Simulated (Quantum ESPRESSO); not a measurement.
Input and output of a relaxation of the atoms for CsI (P4mm, 2 atoms in the cell) (Quantum ESPRESSO).

Method of the run: PBEsol, GBRV 1.5 ultrasoft (PBESOL) pseudopotentials (plane waves; Quantum ESPRESSO).

This input was run:

```fortran
&CONTROL
   calculation = 'relax'
   prefix = 'run'
   outdir = './work'
   pseudo_dir = './'
   forc_conv_thr = 3.9e-05
/
&SYSTEM
   ibrav = 6
   celldm(1) = 8.6101402444
   celldm(3) = 1.000000000000
   nat = 2
   ntyp = 2
   ecutwfc = 40
   ecutrho = 200
   occupations = 'smearing'
   smearing = 'fermi-dirac'
   degauss = 0.000734986
/
&ELECTRONS
   conv_thr = 1.0d-9
   mixing_beta = 0.5
/
&IONS
/
ATOMIC_SPECIES
Cs   132.9055  cs_pbesol_v1.uspp.F.UPF
I    126.9045  i_pbesol_v1.uspp.F.UPF
ATOMIC_POSITIONS {crystal}
Cs    0.0000000000    0.0000000000    0.0329220000
I     0.5000000000    0.5000000000    0.5000000000
K_POINTS {automatic}
6 6 6  0 0 0
```

Log, with long lists cut:

```
     Self-consistent Calculation

     iteration #  1     ecut=    40.00 Ry     beta= 0.50

     Threshold (ethr) on eigenvalues was too large:
     Diagonalizing with lowered threshold

     total energy              =    -128.24364833 Ry
     estimated scf accuracy    <       0.02532866 Ry

     iteration #  2     ecut=    40.00 Ry     beta= 0.50

     total energy              =    -128.24885609 Ry
     estimated scf accuracy    <       0.00142637 Ry

     iteration #  3     ecut=    40.00 Ry     beta= 0.50

     total energy              =    -128.24904416 Ry
     estimated scf accuracy    <       0.00032416 Ry

   [... 2 blocks of this kind left out ...]

     iteration #  6     ecut=    40.00 Ry     beta= 0.50

     total energy              =    -128.24908343 Ry
     estimated scf accuracy    <       0.00000008 Ry

     iteration #  7     ecut=    40.00 Ry     beta= 0.50
     End of self-consistent calculation

     the Fermi energy is     3.9403 ev

!    total energy              =    -128.24908345 Ry
     estimated scf accuracy    <          9.6E-10 Ry
     smearing contrib. (-TS)   =       0.00000000 Ry
     internal energy E=F+TS    =    -128.24908345 Ry

     convergence has been achieved in   7 iterations

     Forces acting on atoms (cartesian axes, Ry/au):

     atom    1 type  1   force =     0.00000000    0.00000000   -0.00383252
     atom    2 type  2   force =     0.00000000    0.00000000    0.00383252

     Total force =     0.005420     Total SCF correction =     0.000009

     BFGS Geometry Optimization
     Energy error            =      2.9E-05 Ry
     Gradient error          =      3.8E-03 Ry/Bohr

     number of scf cycles    =   1
     number of bfgs steps    =   0

   [... lines left out ...]
     the Fermi energy is     3.9237 ev
!    total energy              =    -128.24962487 Ry
     Total force =     0.000001     Total SCF correction =     0.000004
     bfgs converged in  10 scf cycles and   9 bfgs steps
   [... lines left out ...]
     (criteria: energy <  1.0E-04 Ry, force <  3.9E-05 Ry/Bohr)

     End of BFGS Geometry Optimization

     Final energy             =    -128.2496248733 Ry

     File ./work/run.bfgs deleted, as requested
Begin final coordinates

ATOMIC_POSITIONS (crystal)
Cs               0.0000000000        0.0000000000        0.0164726309
I                0.5000000000        0.5000000000        0.5164493691
End final coordinates

   JOB DONE.
```

The run converged.  The full log also holds: “WARNING: bfgs curvature condition failed, Theta= 0.822”. The full log also holds: “SCF correction compared to forces is large: reduce conv_thr to get better values”.

Summary of the result:
* **Free energy E − TS**: -1744.9250 eV
* **Top of the valence band (on the code's own zero)**: 3.06 eV
* **Gap on the k-point mesh**: 3.74 eV
* **Relaxation steps**: 9

The starting cell has typed, rounded lattice constants, without a prior relaxation at this level. Its lattice was rescaled by up to half a per cent. For this run, on top of that: one atom moved by 0.15 angstrom. Spin-orbit coupling is off. The relaxation keeps the symmetry of its start, so its end need not be a minimum.

Cost on one core of a shared machine: roughly 3 min.
